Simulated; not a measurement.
## A computed series for Sn: response to strain

The parent structure is Sn (space group I4_1/amd, No. 141; a = 5.887 Å, c = 3.186 Å; relaxed with 0.1 eV smearing). Axes: x, y, z lie along a, b, c of the conventional cell.

Strains are applied to the cell and any free atomic positions relax; under biaxial strain the out-of-plane vector relaxes too.

Computed with r2SCAN/PAW, spin-orbit coupling left out.

Notes on the quantities. pressure: mean of the normal stresses, compression positive; energy relative to the base: free energy F.

```csv
case,pressure,out-of-plane strain,energy relative to the base
base,0.0 GPa,–,0 meV/atom
"biaxial strain −3.41 %, plane normal [001], relaxed out of plane",2.6 GPa,+3.37 %,+22 meV/atom
"biaxial strain −2.06 %, plane normal [001], relaxed out of plane",1.6 GPa,+1.59 %,+8.1 meV/atom
"biaxial strain −1.09 %, plane normal [001], relaxed out of plane",0.9 GPa,+0.59 %,+2.3 meV/atom
"biaxial strain +0.74 %, plane normal [001], relaxed out of plane",-0.5 GPa,-0.49 %,+1.1 meV/atom
uniaxial strain ε_xx = −1.30 %,0.7 GPa,–,+1.2 meV/atom
```

A biaxial case was relaxed in a doubled cell and then solved in the primitive one. At −1.09 % an out-of-plane stress of 0.2 GPa (compression) was left, so the out-of-plane strain there is rough and somewhat too small. Stability against distortions was not tested.
